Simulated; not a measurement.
## A computed series for HfO2: pressure series

The parent structure is HfO$_{2}$ (space group P4_2/nmc, No. 137; a = 3.605 Å, c = 5.265 Å).

Cell and atoms are relaxed at each pressure.

The values are results of PBE (PAW, scalar-relativistic without spin-orbit coupling), earlier PAW set, not measurements.

Two rows of this table had their results exchanged by mistake.

```json
[
 {"pressure": "pressure −2 GPa", "volume per atom (Å³)": "11.55", "shortest distance (Å)": "2.070", "band gap": "4.67 eV"},
 {"pressure": "pressure −1 GPa", "volume per atom (Å³)": "11.47", "shortest distance (Å)": "2.070", "band gap": "4.67 eV"},
 {"pressure": "pressure 3 GPa", "volume per atom (Å³)": "11.21", "shortest distance (Å)": "2.069", "band gap": "4.67 eV"},
 {"pressure": "pressure 7 GPa", "volume per atom (Å³)": "10.07", "shortest distance (Å)": "2.061", "band gap": "4.47 eV"},
 {"pressure": "pressure 15 GPa", "volume per atom (Å³)": "10.61", "shortest distance (Å)": "2.064", "band gap": "4.57 eV"},
 {"pressure": "pressure 30 GPa", "volume per atom (Å³)": "10.99", "shortest distance (Å)": "2.067", "band gap": "4.65 eV"},
 {"pressure": "pressure 50 GPa", "volume per atom (Å³)": "9.53", "shortest distance (Å)": "2.069", "band gap": "4.20 eV"},
 {"pressure": "pressure 75 GPa", "volume per atom (Å³)": "9.04", "shortest distance (Å)": "2.065", "band gap": "4.20 eV"},
 {"pressure": "pressure 100 GPa", "volume per atom (Å³)": "8.65", "shortest distance (Å)": "2.035", "band gap": "4.25 eV"}
]
```

Task: Which two?

Result: The rows for pressure 7 GPa and pressure 30 GPa: the volume has to fall steadily with pressure, so 10.99 Å³ belongs to pressure 7 GPa and 10.07 Å³ to pressure 30 GPa.

Spin-orbit coupling, missing from the scalar runs, can matter with Hf. Load acts through the strain it causes; cell and atoms are relaxed under it. Stability against distortions was not tested. Competing high-pressure phases were not computed. Along this pressure series the tetragonal distortion shrinks gradually and is gone by 75 GPa; the cells at 75 and 100 GPa are cubic fluorite (Fm-3m). This is not the structure that HfO2 has at room temperature and ambient pressure.
